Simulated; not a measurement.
TaN (P-6m2, No. 187, 2 atoms in the cell; start mp-1459; the tungsten carbide-type phase, θ-TaN, one of several known phases of this formula): properties by level of theory

```tsv
level (code)	lattice constant a (Å)	c axis length (Å)
LDA	2.907	2.852
PBE	2.950	2.898
r²SCAN	2.936	2.885
r²SCAN-D4	2.932	2.880
```

Caveats: the relaxation could not lower the start's symmetry, so the cell can be a saddle point above a distorted one (LDA, PBE, r²SCAN, r²SCAN-D4). The program's density-functional and Hartree–Fock values are scalar-relativistic unless marked +SOC, with PAW data made under PBE.

A start named mp-… is a Materials Project structure, which need not be a measured phase.

The program is an electronic-structure code.
